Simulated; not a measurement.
Substrate model: Ru(0001), 3x3 cell, 3 layers, lowest layer fixed; cell 8.1 x 8.1 Å at 60°; about 4 Å thick over the host's atoms, 9 atoms held. Calculation: PBE-D3(BJ) (plane waves to 420 eV, PAW). Sampling: 4x4x1 k points. The slab states were run without spin polarisation. A thicker slab, a larger cell or a denser mesh can move such energies by a tenth of an eV or more. All energies are electronic energies at 0 K, without vibrations.

Step: the adsorbed fragment of CH4 loses a further H (ending with Ru(9)-H(a2), Ru(12)-H(a2), Ru(15)-H(a4), Ru(18)-H(a2)), starting from the product of an earlier step (CH4 dissociates at its C-H bond, C on Ru and H on Ru (to a Ru site 2.7 Å from the first)). Start, atoms near the reaction:

```
atom    x (Å)   y (Å)  z (Å)
------  -----  ------  -----
Ru(0)   8.087   0.020  5.149
Ru(1)   2.701   1.560  3.072
Ru(3)   1.326   2.338  5.149
Ru(4)   4.050   3.898  3.052
Ru(6)   2.693   4.678  5.171
Ru(7)   1.350  -0.780  3.072
Ru(9)   2.716  -0.008  5.149
Ru(10)  5.399   1.560  3.068
Ru(12)  4.057   2.334  5.165
Ru(13)  6.748   3.898  3.068
Ru(15)  5.408   4.672  5.167
Ru(16)  4.052  -0.781  3.057
Ru(18)  5.391   0.004  5.128
Ru(21)  6.760   2.330  5.128
Ru(24)  4.043  -2.334  5.126
Ru(25)  6.744  -0.782  3.066
C(a0)   4.053   3.894  6.828
H(a1)   1.343   0.781  6.223
H(a2)   4.046   2.865  7.273
H(a3)   3.149   4.417  7.245
H(a4)   4.942   4.416  7.270
```

An image on its path:

```
atom    x (Å)   y (Å)  z (Å)
------  -----  ------  -----
Ru(0)   8.091   0.010  5.155
Ru(1)   2.696   1.549  3.069
Ru(3)   1.324   2.324  5.149
Ru(4)   4.046   3.896  3.041
Ru(6)   2.709   4.652  5.191
Ru(7)   1.350  -0.786  3.080
Ru(9)   2.716  -0.026  5.149
Ru(10)  5.406   1.548  3.057
Ru(12)  4.054   2.288  5.133
Ru(13)  6.751   3.894  3.066
Ru(15)  5.409   4.668  5.155
Ru(16)  4.056  -0.787  3.059
Ru(18)  5.408  -0.020  5.128
Ru(21)  6.771   2.318  5.120
Ru(24)  4.059  -2.344  5.128
Ru(25)  6.746  -0.789  3.066
C(a0)   4.027   3.759  6.746
H(a1)   1.342   0.774  6.228
H(a2)   4.193   2.584  6.952
H(a3)   3.352   4.016  7.574
H(a4)   5.029   4.229  7.053
```

Which atoms feel the largest forces, and does the image come before the top or after it?


| atom | Fx | Fy | Fz (eV/Å) |
|---|---|---|---|
| H(a2) | -0.02 | 0.52 | 0.16 |
| C(a0) | 0.09 | -0.17 | 0.20 |
| H(a3) | -0.14 | 0.15 | -0.02 |
The image lies before the top, +0.16 eV over the start.
